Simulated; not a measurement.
O vacancy in ferroelectric LiNbO3: one set of geometries, relaxed with PBE, evaluated (PAW, plane waves to 420 eV, 500 eV under r2SCAN) with PBE, r2SCAN.

Details: 120-site cell; 2×2×2 Γ-centred k-points; start: the O site; charged states image-corrected; energies good to tenths of an eV; flagged in the runs: a doubtful potential alignment, a host whose relaxation on this sampling wasn't shown to rest, a strain field that reaches the edge of the cell.

```json
[
 {"quantity": "host gap (eV)", "PBE": "3.53", "r2SCAN": "3.94"},
 {"quantity": "ε(+2/+1) above the VBM (eV)", "PBE": "3.26", "r2SCAN": "3.63"},
 {"quantity": "largest moment on one atom at charge +1 (μB)", "PBE": "0.13", "r2SCAN": "0.15"}
]
```

PBE narrows the gap by 0.41 eV against r2SCAN and puts the ε(+2/+1) level 0.37 eV closer to the valence-band maximum.

The program is an electronic-structure code.
